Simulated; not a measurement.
Functionals compared on the (101) surface of rutile SnO2 in its 1x1 cell (cut with top plane 2 Sn, bottom plane 2 Sn), relaxed from an ideal cut (the real face may reconstruct), outermost plane spacing 0.82 Å in the ideal cut (one of several cuts of this face), with 2 Sn a cell over the bulk's ratio, in the program (plane waves, PAW). The structure was relaxed with PBE; the other rows are single points on it, each with its references at the same level. Cutoff 420 eV (500 eV for r2SCAN). Ionisation potential less electron affinity is the bulk band gap; PBE's edges come from a band calculation, the others move with the bulk's levels on the slab's mesh. HSE06 used the coarser mesh 3x3x1.

Set-up: 26 atoms, O16Sn10, 10.8 Å thick at the start; mesh 5x5x1; 0.025 eV smearing; dipole correction on; all atoms relaxed; held to the start's symmetry, so lower structures may exist; no spin, no spin-orbit, no U. These notes are the PBE run's.

```json
[
 {"functional": "PBE", "ionisation potential (eV)": "5.67", "electron affinity (eV)": "4.99", "rough cost of the single point": "–"},
 {"functional": "LDA", "ionisation potential (eV)": "5.86", "electron affinity (eV)": "5.33", "rough cost of the single point": "about 2.2 core-minutes (a rough figure)"},
 {"functional": "PBEsol", "ionisation potential (eV)": "5.71", "electron affinity (eV)": "5.12", "rough cost of the single point": "around 2.0 core-minutes (rough)"},
 {"functional": "RPBE", "ionisation potential (eV)": "5.59", "electron affinity (eV)": "4.82", "rough cost of the single point": "roughly 110 core-seconds"},
 {"functional": "r2SCAN", "ionisation potential (eV)": "6.17", "electron affinity (eV)": "4.84", "rough cost of the single point": "about 4 core-minutes (a rough figure)"},
 {"functional": "HSE06", "ionisation potential (eV)": "6.95", "electron affinity (eV)": "4.57", "rough cost of the single point": "around 27 core-minutes (rough)"}
]
```

The program is a quantum-chemistry and plane-wave code.
